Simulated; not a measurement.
Consider CsCl in the CsCl type structure (space group Pm-3m, No. 221; a = 4.2053 Å). Axes: x, y, z lie along the cube axes.

Computed with an electronic-structure code, PBE, PAW, cutoff 420 eV, scalar-relativistic without spin-orbit coupling.

For the base:

```
Item                   Result
-------------  --------------
Gap character     direct at Γ
Electron mass  0.36 mₑ (at Γ)
Band gap              5.01 eV
```

It is then changed as follows: uniaxial stress, 5 GPa tension along z, with the cell and atoms free to relax against it.

Q: What happens to the strain response, gap character, electron mass and band gap?

A: The strain response (xx, yy, zz) comes out as (−0.71, −0.71, +21.42) %; the gap character becomes indirect, R → Γ (base: direct at Γ); the electron mass goes from 0.36 mₑ (at Γ) to 0.42 mₑ (at Γ); the band gap shrinks by 1.35 eV (5.01 eV → 3.66 eV).

Effective masses come from finite differences of ±0.01 Å⁻¹. Stability under load was not tested beyond the relaxation. Under uniaxial stress, 5 GPa tension along z the cell changed shape so far that it is another structure. Labels are those of the standard path for the cell's own space group.
